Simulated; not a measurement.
Base system: HfO2 in the fluorite structure (space group Fm-3m, No. 225; a = 5.098 Å). Axes: x, y, z lie along the cube axes.

Level of theory: PBE, no spin-orbit coupling, earlier PAW set.

A first run, uniaxial strain ε_yy = +0.79 %, gives secant values C11 ≈ 540 GPa and C12 ≈ 93 GPa from its stress. A second run applies uniaxial stress, 2 GPa tension along x.

Question: What does linear elasticity predict for Young's modulus in the second run, and what does the run give?

Answer: Linear elasticity: (C11 − C12)(C11 + 2 C12)/(C11 + C12) = 510 GPa. The run gives 510 GPa; any difference comes from nonlinear terms at these strains and numerical noise.

Stability under load was not tested beyond the relaxation. This is not the structure that HfO2 has at room temperature and ambient pressure.
